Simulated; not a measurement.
Response to strain in Rh

Take Rh in the fcc (Cu type) structure (space group Fm-3m, No. 225; a = 3.7816 Å; relaxed with 0.1 eV smearing) as the base. Axes: x, y, z lie along the cube axes.

Strains are applied to the cell and any free atomic positions relax; under biaxial strain the out-of-plane vector relaxes too.

Computed with PBEsol/PAW, scalar-relativistic without spin-orbit coupling.

```json
[
 {"biaxial strain, plane normal [001], relaxed out of plane (%)": "0", "out-of-plane strain (%)": "0.00"},
 {"biaxial strain, plane normal [001], relaxed out of plane (%)": "0.5", "out-of-plane strain (%)": "-0.44"},
 {"biaxial strain, plane normal [001], relaxed out of plane (%)": "1", "out-of-plane strain (%)": "?"},
 {"biaxial strain, plane normal [001], relaxed out of plane (%)": "1.5", "out-of-plane strain (%)": "-1.32"},
 {"biaxial strain, plane normal [001], relaxed out of plane (%)": "2", "out-of-plane strain (%)": "-1.76"},
 {"biaxial strain, plane normal [001], relaxed out of plane (%)": "2.5", "out-of-plane strain (%)": "-2.20"},
 {"biaxial strain, plane normal [001], relaxed out of plane (%)": "3", "out-of-plane strain (%)": "-2.65"}
]
```

Question: Fit ε⊥ = −νε + γε² (strains in %) to the rows shown and predict the withheld row.

Answer: Least squares on the printed values gives ν = 0.88 (the biaxial Poisson response) and γ = -0.002, which is zero within the rounding of the rows, so the response is linear here (largest residual 0.00 %); this predicts -0.88 %, and the run gives -0.88 %, in agreement.

Whether these cells are dynamically stable was not tested. The final runs are not spin-polarised. Rh lies near a magnetic instability that expansion can trigger; it was not tested.
